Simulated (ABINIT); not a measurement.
ABINIT is run on a (001) slab of AgI (cut from a parent of space group no. 186; 4 atoms in the cell), and the run fails. The aim is a self-consistent single point with DFT, revPBE, plane waves, PAW (JTH v2.0 PBE PAW, files made for PBE).

This input was run:

```
# AgI, JTH v2.0 PBE PAW
pp_dirpath "./"
pseudos "Ag.GGA_PBE-JTH.xml, I.GGA_PBE-JTH.xml"
acell 3*1.0 Angstrom
rprim
         4.7135306608    0.0000003287    0.0000000000
        -2.3567656151    4.0820371294    0.0000000000
         0.0000000000    0.0000000000   14.6982000000
natom 4
ntypat 2
znucl 47 53
typat 1 1 2 2
xcart
        -0.0000001898    2.7213581958    9.6981957204
         2.3567652355    1.3606792623    5.9218018926
        -0.0000001898    2.7213581958    5.0000042796
         2.3567652355    1.3606792623    8.7762952200
      Angstrom
ecut 40 Ry
pawecutdg 80 Ry
pawxcdev 0
ixc 14
occopt 3
tsmear 0.1 eV
nband 24
kptopt 1
ngkpts 4 4 1
nshiftk 1
shiftk 0 0 0
nstep 50
tolvrs 1.0e-08
diemac 20
prtwf 0
prtden 0
enunit 1
```

Output (repeated stretches shortened):

```
 inpspheads: deduce mpsang = 3, n1xccc = 1.

=======================================================
 invars1m : enter jdtset= 0
 ingeo: takes atomic coordinates from input array xcart

--- !COMMENT
src_file: m_symfind.F90
src_line: 823
message: |
    The tolerance on symmetries =   1.000E-05 is bigger than 1.0e-8.
   [... lines left out ...]
    So, do not be surprised by the fact that your input variables (xcart, xred, ...)
    do not correspond exactly to the ones echoed by ABINIT, the latter being used to do the calculations.
    This is not a problem per se.
    Still, in order to avoid this symmetrization (e.g. for specific debugging/development), decrease tolsym to 1.0e-8 or lower,
    or (much preferred) use input primitive vectors that are accurate to better than 1.0e-8.
    This message will only be printed once, even if there are other datasets where tolsym is bigger than 1.0e-8.
...

 symlatt: the Bravais lattice is hP (primitive hexagonal)
 symspgr: spgroup= 156  P3 m 1   (=C3v^1)
 symspgr: optical characteristics = uniaxial
 Optical axis (in reduced coordinates, real space ) :   0   0   1

--- !ERROR
src_file: m_symkpt.F90
src_line: 258
mpi_rank: 0
message: |
    Chksymbreak = 1. It has been observed that the k point grid is not symmetric:
    for the symmetry number: 1
    with symrec= 1 0 0 0 1 0 0 0 1
    the symmetric of the k point number: 8 with components:     0.000000E+00   -1.666667E-01    0.000000E+00
    does not belong to the k point grid.
    Read the description of the input variable chksymbreak,
    You might switch it to zero, or change your k point grid to one that is symmetric.
...

 abinit_abort: decision taken to exit. Check above messages for more info
Abort(13) on node 0 (rank 0 in comm 0): application called MPI_Abort(MPI_COMM_WORLD, 13) - process 0

--- !ERROR
src_file: m_symkpt.F90
src_line: 258
mpi_rank: 0
message: |
    Chksymbreak = 1. It has been observed that the k point grid is not symmetric:
    for the symmetry number: 1
    with symrec= 1 0 0 0 1 0 0 0 1
    the symmetric of the k point number: 8 with components:     0.000000E+00   -1.666667E-01    0.000000E+00
    does not belong to the k point grid.
    Read the description of the input variable chksymbreak,
    You might switch it to zero, or change your k point grid to one that is symmetric.
...
```

**Question.** Read the log: what does the program object to, and what is the fix?

**Answer.** The program objects to a k-point grid that is not symmetric. The cause is a misspelt keyword, which the message does not name: `ngkpts` is not an ABINIT variable, so the 4 4 1 mesh was not taken up and another grid was used. To fix it, write `ngkpt`; switching off the symmetry check would leave the wrong grid in place. The program stopped before any SCF iteration.

An input that runs soundly differs in these lines (not the only fix; some lines may just follow from the change or write a value another way):
```diff
-ngkpts 4 4 1
+ngkpt 4 4 1
```

With that input, the run converged in 20 iterations: free energy E − TS -2711.67 eV; top of the valence band (on the code's own zero) -3.55 eV; gap on the k-point mesh 0.82 eV; pressure averaged over the cell with its vacuum 0.28 GPa; largest force (vector length) 0.766 eV/Å (DFT, revPBE, plane waves, PAW (JTH v2.0 PBE PAW, files made for PBE)).

On the sound input: the starting cell comes from a database of computed structures (which also holds hypothetical and non-ambient phases and stackings), without a prior relaxation at this level. The slab is cut from that crystal, and its faces are unrelaxed. Its lattice was rescaled in the plane by a random factor within 2.5 % of one. Spin-orbit coupling is off. Spin polarisation is off, though cut faces can carry moments; a gap of a slab can lie between surface states. The two faces of this cut differ, and no dipole correction was used. The potentials were made for another functional than the one used.
